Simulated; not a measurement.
Base system: Yb in the fcc (Cu type) structure (space group Fm-3m, No. 225; a = 5.0682 Å).

The values are results of PBEsol/PAW, scalar-relativistic without spin-orbit coupling, not measurements.

For the base:

- Volume per atom = 32.55 Å³

One thing is altered: cell and atoms relaxed at a pressure of 9 GPa.

Problem. What does the calculation give for the volume per atom after the change?

Solution. The volume per atom shrinks by 7.72 Å³ to 24.83 Å³.

The state of the 4f shell was not checked for lower solutions. Load acts through the strain it causes; cell and atoms are relaxed under it. No phonon test of stability was made. Competing high-pressure phases were not computed. Seeded moments were not kept for the base. All final runs are without spin polarisation.
